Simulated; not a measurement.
# Sb2S3 (model structure, started from the corundum type, R-3c, No. 167, 10 atoms in the cell): formation enthalpy by level of theory

No measured value is used here.

| level (code) | value (eV/atom) |
|---|---|
| PBE | -0.196 |
| PBEsol | -0.208 |
| PBE-D3(BJ) | ? |

Task: Fill in the missing entries.

Result: 
- PBE-D3(BJ), value (eV/atom): -0.217

Density-functional levels without +SOC have no spin–orbit coupling, which shifts binding energies of heavy elements. Each level is taken at its own relaxed cell. The program's density-functional and Hartree–Fock values are scalar-relativistic unless marked +SOC, with PAW data made under PBE.

A model structure was made by putting elements into a prototype or built by hand; it is no filed structure, need not be a known phase, and can be a saddle point held by its symmetry.
